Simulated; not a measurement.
Symmetric slabs, relaxed from ideal cuts in 1x1 cells, of oxides: surface energy (J/m²) by functional, in the program (plane waves, PAW). All structures are PBE's; the other columns are single points with references at the same level. No spin-orbit coupling, Hubbard U or dispersion. HSE06 ran on coarser k-meshes, so part of its shift is the mesh's. A star marks a polymorph or high-symmetry phase that is not the 0 K ground state. The rows are a random draw from the class, without slabs that broke up, higher cuts of a face and adsorbates that left their site.

```csv
system,PBE (J/m²),HSE06 (J/m²)
"tetragonal HfO2* (001) (cut with O on top), ideal cut with outer spacing 1.02 Å",1.10,?
"rutile SnO2 (101) (cut with 2 O on top), ideal cut with outer spacing 0.82 Å",1.38,1.67
"rutile TiO2 (001) (cut with 2 O + Ti on top), ideal cut with outer spacing 1.48 Å",1.29,1.56
"tetragonal HfO2* (100) (cut with Hf + 2 O on top), ideal cut with outer spacing 1.80 Å",1.22,1.42
"anatase TiO2 (001) (cut with O on top), ideal cut with outer spacing 0.42 Å",1.04,1.28
"corundum (10-10) (cut with 4 Al + 6 O on top), ideal cut with outer spacing 0.11 Å",2.01,2.22
"alpha cristobalite* (100) (cut with O on top), ideal cut with outer spacing 0.57 Å",1.90,2.09
"monoclinic ZrO2 (001) (cut with Zr on top), ideal cut with outer spacing 0.32 Å",1.97,2.15
```

Task: Fit a straight line y = a·x + b by least squares to the 7 complete rows (x: PBE (J/m²); y: HSE06 (J/m²)).

Result: the means are x̄ = 1.5443 and ȳ = 1.7700; Σ(x − x̄)² = 0.97577 and Σ(x − x̄)(y − ȳ) = 0.91560, so a = 0.938 and b = ȳ − a·x̄ = 0.321. The largest residual is 0.054.

Task: What does the line predict for the withheld row, tetragonal HfO2* (001) (cut with O on top), ideal cut with outer spacing 1.02 Å, and what did the calculation give?

Result: the line gives 1.35; the calculation gave 1.34, a miss of -0.01, of the size of the fitted rows' scatter and rounding.

The program is a first-principles code.
